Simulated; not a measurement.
Consider a (001) superlattice of 4 double layers of MgTe and 16 of HgTe (both in the zinc blende type), in-plane lattice that of HgTe; the cell holds Mg4Te20Hg16 (MgTe held in this type, which need not be the stable form).

The numbers are results of PBE (plane waves to 420 eV, PAW), not measurements. Spin–orbit coupling is left out; with elements this heavy it can move edges by tenths of an eV. Its k-point mesh 7×7×1, Fermi–Dirac width 0.01 eV.

Predict its period and gap.


```
Quantity                                                                                 Value
-----------------------------------------------------------------------  ---------------------
period                                                                                 65.77 Å
in-plane lattice vector                                                                4.705 Å
strain of bulk MgTe held on this lattice, in plane and along the normal  +2.21 %, then -3.03 %
PBE gap of the superlattice over the mesh and listed points off it               under 0.05 eV
```
